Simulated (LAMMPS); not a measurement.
MD of C (diamond structure) at zero pressure, 216 atoms, as a crystal; each row is its own run.

Method: classical MD, pair style airebo 3.0 1 1, file CH.airebo (LAMMPS).

| T (K) | enthalpy (eV/atom) |
|---|---|
| 200 | -7.4035 |
| 300 | -7.3765 |
| 1800 | -6.9777 |
| 3000 | -6.6693 |
| 4200 | -6.3710 |
| 4800 | -6.2260 |

Fit a straight line, y = a + b x, to these rows (x is the first column, y the second) and predict the run at x = 3600.

Least squares gives a = -7.4492 and b = 0.0002567. At x = 3600 the fit predicts -6.5250 eV/atom. The run itself gave -6.530 ± 0.003 eV/atom, so the fit is 5 meV/atom high.

Caution: in nature diamond is only metastable at this pressure, where graphite is the stable solid, and short runs keep a crystal in its starting form.

Caution (rows 200; 300): nuclei are classical, which matters for such light atoms.

Caution (rows 1800; 3000; 3600; 4200; 4800): a run this short can hold a crystal over, or a liquid under, the potential's own melting point, which these runs don't give.
